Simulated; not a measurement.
SiC (zinc blende, 3C), cut as [110] wire, round, centred on atom, 0.51 nm across, surface bonds capped with hydrogen (6 H to 6 Si and C atoms per period), except that two surface Si atoms per period bond to each other, unlike in bulk SiC; geometry relaxed with PBE. The relaxation kept the symmetry of its start, so a lower minimum of less symmetry isn't excluded. The period along the axis is held at the bulk value. With PBE the gap on the k-mesh of the run is 3.81 eV. k-points: Γ-centred 1×1×8 mesh; occupations: Fermi-Dirac, 0.020 eV; spin polarisation not allowed. No spin-orbit coupling.

### Question
What gap does the program with HSE06 give on the same geometry and mesh?

### Answer
4.88 eV, wider by 1.07 eV.
